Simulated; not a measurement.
Structure of amorphous Al40O62 on silicon (111) (periodic cell): The frame is taken from a snapshot of dynamics held at 1300 K (mean kinetic temperature of the stretch 1267 K), run with the CHGNet potential and a short-range wall. O atoms were pushed apart under 1.9 Å during the dynamics, to hinder bonds among them. The film was packed at a set density and make-up, and crystal atoms are held in the hot stages. The stretch lasted under a few ps.

```yaml
crystal:
  lattice:
    - [7.73575, 0.00000, 0.00000]
    - [0.00000, 13.39871, 0.00000]
    - [0.00000, 0.00000, 23.42130]
  atoms:
    - { symbol: Si, position: [0.27160, 0.09335, 0.00952] }
    - { symbol: Si, position: [0.10487, 0.36299, 0.01792] }
    - { symbol: Si, position: [0.25579, 0.63689, 0.02311] }
    - { symbol: Si, position: [0.07753, 0.86516, 0.00715] }
    - { symbol: Si, position: [0.77682, 0.07440, 0.01839] }
    - { symbol: Si, position: [0.55428, 0.30380, 0.02231] }
    - { symbol: Si, position: [0.80748, 0.63731, 0.01526] }
    - { symbol: Si, position: [0.54009, 0.86967, 0.00078] }
    - { symbol: Si, position: [0.04660, 0.02315, 0.05290] }
    - { symbol: Si, position: [0.31878, 0.24074, 0.05131] }
    - { symbol: Si, position: [0.99796, 0.53075, 0.04998] }
    - { symbol: Si, position: [0.31372, 0.79229, 0.05791] }
    - { symbol: Si, position: [0.53071, 0.02364, 0.05593] }
    - { symbol: Si, position: [0.82738, 0.25703, 0.05705] }
    - { symbol: Si, position: [0.50411, 0.52303, 0.05277] }
    - { symbol: Si, position: [0.79954, 0.81268, 0.04470] }
    - { symbol: Si, position: [0.00000, 0.00000, 0.14765] }
    - { symbol: Si, position: [0.25000, 0.25000, 0.14765] }
    - { symbol: Si, position: [0.00000, 0.50000, 0.14765] }
    - { symbol: Si, position: [0.25000, 0.75000, 0.14765] }
    - { symbol: Si, position: [0.50000, 0.00000, 0.14765] }
    - { symbol: Si, position: [0.75000, 0.25000, 0.14765] }
    - { symbol: Si, position: [0.50000, 0.50000, 0.14765] }
    - { symbol: Si, position: [0.75000, 0.75000, 0.14765] }
    - { symbol: Si, position: [0.00000, 0.16666, 0.18136] }
    - { symbol: Si, position: [0.25000, 0.41667, 0.18136] }
    - { symbol: Si, position: [0.00000, 0.66667, 0.18136] }
    - { symbol: Si, position: [0.25000, 0.91666, 0.18136] }
    - { symbol: Si, position: [0.50000, 0.16666, 0.18136] }
    - { symbol: Si, position: [0.75000, 0.41667, 0.18136] }
    - { symbol: Si, position: [0.50000, 0.66667, 0.18136] }
    - { symbol: Si, position: [0.75000, 0.91666, 0.18136] }
    - { symbol: Si, position: [0.00000, 0.16666, 0.28249] }
    - { symbol: Si, position: [0.25000, 0.41667, 0.28249] }
    - { symbol: Si, position: [0.00000, 0.66667, 0.28249] }
    - { symbol: Si, position: [0.25000, 0.91666, 0.28249] }
    - { symbol: Si, position: [0.50000, 0.16666, 0.28249] }
    - { symbol: Si, position: [0.75000, 0.41667, 0.28249] }
    - { symbol: Si, position: [0.50000, 0.66667, 0.28249] }
    - { symbol: Si, position: [0.75000, 0.91666, 0.28249] }
    - { symbol: Si, position: [0.25000, 0.08334, 0.31619] }
    - { symbol: Si, position: [0.00000, 0.33333, 0.31619] }
    - { symbol: Si, position: [0.25000, 0.58333, 0.31619] }
    - { symbol: Si, position: [0.00000, 0.83333, 0.31619] }
    - { symbol: Si, position: [0.75000, 0.08334, 0.31619] }
    - { symbol: Si, position: [0.50000, 0.33333, 0.31619] }
    - { symbol: Si, position: [0.75000, 0.58333, 0.31619] }
    - { symbol: Si, position: [0.50000, 0.83333, 0.31619] }
    - { symbol: Si, position: [0.22164, 0.08427, 0.42004] }
    - { symbol: Si, position: [0.97566, 0.31988, 0.40931] }
    - { symbol: Si, position: [0.26434, 0.53866, 0.40709] }
    - { symbol: Si, position: [0.01547, 0.78777, 0.41208] }
    - { symbol: Si, position: [0.73868, 0.06049, 0.42172] }
    - { symbol: Si, position: [0.48219, 0.31414, 0.41555] }
    - { symbol: Si, position: [0.72834, 0.57271, 0.42503] }
    - { symbol: Si, position: [0.47820, 0.82840, 0.41382] }
    - { symbol: Si, position: [0.00458, 0.98158, 0.44289] }
    - { symbol: Si, position: [0.20510, 0.24810, 0.45604] }
    - { symbol: Si, position: [0.98583, 0.47971, 0.44316] }
    - { symbol: Si, position: [0.26655, 0.70282, 0.42570] }
    - { symbol: Si, position: [0.46805, 0.98642, 0.44045] }
    - { symbol: Si, position: [0.73610, 0.23313, 0.44678] }
    - { symbol: Si, position: [0.44950, 0.43991, 0.49269] }
    - { symbol: Si, position: [0.72718, 0.73558, 0.43994] }
    - { symbol: Al, position: [0.64431, 0.34157, 0.68050] }
    - { symbol: Al, position: [0.97394, 0.74938, 0.92918] }
    - { symbol: Al, position: [0.01742, 0.63574, 0.65365] }
    - { symbol: Al, position: [0.01379, 0.86399, 0.82172] }
    - { symbol: Al, position: [0.67828, 0.66578, 0.82771] }
    - { symbol: Al, position: [0.45278, 0.61532, 0.62585] }
    - { symbol: Al, position: [0.76555, 0.18747, 0.82980] }
    - { symbol: Al, position: [0.08936, 0.94822, 0.53959] }
    - { symbol: Al, position: [0.91764, 0.46039, 0.67935] }
    - { symbol: Al, position: [0.48548, 0.91684, 0.71956] }
    - { symbol: Al, position: [0.96166, 0.85411, 0.70374] }
    - { symbol: Al, position: [0.29971, 0.58496, 0.87581] }
    - { symbol: Al, position: [0.28436, 0.44404, 0.70323] }
    - { symbol: Al, position: [0.12913, 0.54715, 0.54723] }
    - { symbol: Al, position: [0.39445, 0.82639, 0.87099] }
    - { symbol: Al, position: [0.44235, 0.04903, 0.83603] }
    - { symbol: Al, position: [0.41586, 0.29896, 0.81796] }
    - { symbol: Al, position: [0.42664, 0.14790, 0.73009] }
    - { symbol: Al, position: [0.33506, 0.71093, 0.75033] }
    - { symbol: Al, position: [0.75121, 0.96311, 0.89487] }
    - { symbol: Al, position: [0.70213, 0.28337, 0.55206] }
    - { symbol: Al, position: [0.18088, 0.39986, 0.92718] }
    - { symbol: Al, position: [0.77908, 0.91517, 0.61719] }
    - { symbol: Al, position: [0.44714, 0.89743, 0.58941] }
    - { symbol: Al, position: [0.67942, 0.74182, 0.71558] }
    - { symbol: Al, position: [0.31196, 0.30480, 0.59707] }
    - { symbol: Al, position: [0.99941, 0.07230, 0.76935] }
    - { symbol: Al, position: [0.56484, 0.12583, 0.62916] }
    - { symbol: Al, position: [0.08120, 0.24784, 0.71567] }
    - { symbol: Al, position: [0.14177, 0.17318, 0.88009] }
    - { symbol: Al, position: [0.99764, 0.66510, 0.78196] }
    - { symbol: Al, position: [0.85574, 0.30350, 0.95174] }
    - { symbol: Al, position: [0.20734, 0.73340, 0.53773] }
    - { symbol: Al, position: [0.90115, 0.55567, 0.89600] }
    - { symbol: Al, position: [0.78796, 0.73468, 0.57715] }
    - { symbol: Al, position: [0.63997, 0.46936, 0.79758] }
    - { symbol: Al, position: [0.04238, 0.18240, 0.56860] }
    - { symbol: Al, position: [0.78189, 0.50168, 0.56715] }
    - { symbol: Al, position: [0.17659, 0.03223, 0.65245] }
    - { symbol: Al, position: [0.57498, 0.40043, 0.91358] }
    - { symbol: O, position: [0.30692, 0.61733, 0.55649] }
    - { symbol: O, position: [0.95829, 0.47346, 0.52098] }
    - { symbol: O, position: [0.20621, 0.06456, 0.83131] }
    - { symbol: O, position: [0.62126, 0.81497, 0.60425] }
    - { symbol: O, position: [0.29557, 0.65457, 0.95173] }
    - { symbol: O, position: [0.79949, 0.64830, 0.94642] }
    - { symbol: O, position: [0.20083, 0.21907, 0.52359] }
    - { symbol: O, position: [0.12932, 0.24893, 0.63357] }
    - { symbol: O, position: [0.82033, 0.43621, 0.93130] }
    - { symbol: O, position: [0.53346, 0.17684, 0.82040] }
    - { symbol: O, position: [0.03268, 0.11062, 0.69757] }
    - { symbol: O, position: [0.99585, 0.93182, 0.64633] }
    - { symbol: O, position: [0.42596, 0.37556, 0.66032] }
    - { symbol: O, position: [0.25848, 0.28714, 0.87510] }
    - { symbol: O, position: [0.91436, 0.22354, 0.88567] }
    - { symbol: O, position: [0.09328, 0.38684, 0.71099] }
    - { symbol: O, position: [0.62641, 0.01571, 0.60240] }
    - { symbol: O, position: [0.85095, 0.73053, 0.66050] }
    - { symbol: O, position: [0.49419, 0.69392, 0.87064] }
    - { symbol: O, position: [0.58313, 0.28463, 0.95246] }
    - { symbol: O, position: [0.70456, 0.87382, 0.69914] }
    - { symbol: O, position: [0.91587, 0.67380, 0.85613] }
    - { symbol: O, position: [0.01281, 0.68688, 0.57183] }
    - { symbol: O, position: [0.62310, 0.60631, 0.02986] }
    - { symbol: O, position: [0.02605, 0.94601, 0.75924] }
    - { symbol: O, position: [0.23614, 0.63355, 0.79531] }
    - { symbol: O, position: [0.99347, 0.51575, 0.61401] }
    - { symbol: O, position: [0.72863, 0.42094, 0.73027] }
    - { symbol: O, position: [0.74685, 0.54492, 0.83912] }
    - { symbol: O, position: [0.34425, 0.11167, 0.66042] }
    - { symbol: O, position: [0.20983, 0.10271, 0.94138] }
    - { symbol: O, position: [0.34797, 0.91340, 0.66024] }
    - { symbol: O, position: [0.62009, 0.35070, 0.83932] }
    - { symbol: O, position: [0.62116, 0.19726, 0.69541] }
    - { symbol: O, position: [0.40631, 0.44656, 0.76727] }
    - { symbol: O, position: [0.95915, 0.21855, 0.77807] }
    - { symbol: O, position: [0.82925, 0.17594, 0.56660] }
    - { symbol: O, position: [0.81754, 0.76828, 0.77786] }
    - { symbol: O, position: [0.16596, 0.81887, 0.87167] }
    - { symbol: O, position: [0.88692, 0.86220, 0.55366] }
    - { symbol: O, position: [0.53095, 0.41800, 0.00698] }
    - { symbol: O, position: [0.76046, 0.38623, 0.62214] }
    - { symbol: O, position: [0.51003, 0.93852, 0.87835] }
    - { symbol: O, position: [0.48573, 0.23040, 0.58028] }
    - { symbol: O, position: [0.23610, 0.58899, 0.67158] }
    - { symbol: O, position: [0.49668, 0.02754, 0.75583] }
    - { symbol: O, position: [0.59737, 0.63540, 0.76074] }
    - { symbol: O, position: [0.93610, 0.58143, 0.71699] }
    - { symbol: O, position: [0.85712, 0.85760, 0.89416] }
    - { symbol: O, position: [0.12446, 0.76267, 0.73900] }
    - { symbol: O, position: [0.40132, 0.47613, 0.90407] }
    - { symbol: O, position: [0.24913, 0.85866, 0.55621] }
    - { symbol: O, position: [0.44434, 0.83822, 0.78081] }
    - { symbol: O, position: [0.65096, 0.61541, 0.57869] }
    - { symbol: O, position: [0.81202, 0.05993, 0.81981] }
    - { symbol: O, position: [0.13901, 0.06013, 0.58191] }
    - { symbol: O, position: [0.63866, 0.42514, 0.52593] }
    - { symbol: O, position: [0.47019, 0.71627, 0.68305] }
    - { symbol: O, position: [0.29489, 0.41460, 0.54823] }
    - { symbol: O, position: [0.28642, 0.23859, 0.75449] }
    - { symbol: O, position: [0.10251, 0.50697, 0.87630] }
    - { symbol: O, position: [0.73247, 0.06313, 0.94760] }
```

Level of theory: PBE, scalar-relativistic without spin-orbit coupling (plane waves to 420 eV, PAW). Sampling: a 2×1×1 Γ-centred mesh; Fermi-Dirac width 0.1 eV; no spin polarisation.

Question: What static pressure (without the ions' kinetic part) does the frame have on this sampling and cutoff?

Answer: 1.70 GPa

Question: Which atoms bear the largest forces, and how large is the r.m.s. force component?

Answer: Al100 (6.59 eV/Å along [-0.50, -0.39, -0.77]), O145 (5.66 eV/Å along [-0.08, 0.97, 0.21]), O130 (4.98 eV/Å along [-0.36, -0.50, 0.79]), Si15 (4.79 eV/Å along [-0.89, -0.42, -0.16]), Al84 (4.65 eV/Å along [-0.60, 0.78, 0.16]), Al86 (4.19 eV/Å along [0.37, 0.26, -0.89]), Si7 (4.05 eV/Å along [0.63, 0.72, 0.31]), Al83 (3.96 eV/Å along [0.80, 0.38, -0.47]). The r.m.s. component is 1.27 eV/Å.
